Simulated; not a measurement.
Response to strain in HfN

The parent structure is HfN in the rock salt structure (space group Fm-3m, No. 225; relaxed with 0.1 eV smearing).

```
HfN
1.0
    0.00000     2.27408     2.27408
    2.27408     0.00000     2.27408
    2.27408     2.27408     0.00000
N Hf
1 1
Direct
  0.00000   0.00000   0.00000
  0.50000   0.50000   0.50000
```

Cartesian axes are those of the cell as printed.

Strains are applied to the cell and any free atomic positions relax; under biaxial strain the out-of-plane vector relaxes too; under stress the whole cell relaxes.

Levels (PAW): PBE (420 eV, no SOC); PBEsol (420 eV, no spin-orbit coupling).

The base cell above is that of PBE; each level relaxes its own structures.

Notes on the quantities. energy relative to the base: free energy F.

```json
[
 {"case": "biaxial strain +1.01 %, plane normal [110], relaxed out of plane", "energy relative to the base, PBE": "+3.7 meV/atom", "energy relative to the base, PBEsol": "+3.9 meV/atom"},
 {"case": "isotropic strain −3.79 %", "energy relative to the base, PBE": "+142 meV/atom", "energy relative to the base, PBEsol": "+148 meV/atom"},
 {"case": "isotropic strain +1.35 %", "energy relative to the base, PBE": "+15 meV/atom", "energy relative to the base, PBEsol": "+16 meV/atom"},
 {"case": "isotropic strain +2.68 %", "energy relative to the base, PBE": "+57 meV/atom", "energy relative to the base, PBEsol": "+60 meV/atom"},
 {"case": "uniaxial strain ε_yy = +1.82 %", "energy relative to the base, PBE": "+6.4 meV/atom", "energy relative to the base, PBEsol": "+6.9 meV/atom"},
 {"case": "uniaxial strain ε_zz = +3.38 %", "energy relative to the base, PBE": "+21 meV/atom", "energy relative to the base, PBEsol": "+22 meV/atom"},
 {"case": "strain tensor (xx, yy, zz, yz, xz, xy) = (+0.92, −0.18, +0.27, −0.11, +0.03, −0.13) %", "energy relative to the base, PBE": "+2.0 meV/atom", "energy relative to the base, PBEsol": "+2.1 meV/atom"},
 {"case": "strain tensor (xx, yy, zz, yz, xz, xy) = (−0.70, −1.09, +0.28, +1.03, +1.44, −1.23) %", "energy relative to the base, PBE": "+13 meV/atom", "energy relative to the base, PBEsol": "+13 meV/atom"},
 {"case": "strain tensor (xx, yy, zz, yz, xz, xy) = (−1.25, −0.32, +3.02, −0.07, −0.18, −0.92) %", "energy relative to the base, PBE": "+19 meV/atom", "energy relative to the base, PBEsol": "+20 meV/atom"},
 {"case": "uniaxial stress, 1 GPa tension along x", "energy relative to the base, PBE": "+0.1 meV/atom", "energy relative to the base, PBEsol": "+0.1 meV/atom"},
 {"case": "uniaxial stress, 2 GPa tension along x", "energy relative to the base, PBE": "+0.3 meV/atom", "energy relative to the base, PBEsol": "+0.2 meV/atom"}
]
```

The two levels differ by at most about 6.6 meV/atom. They put the cases in the same order.

A biaxial case was relaxed in a doubled cell and then solved in the primitive one. Beyond what the load breaks, stability against distortions was not tested. The final runs are not spin-polarised. An odd electron count without spin: HfN.
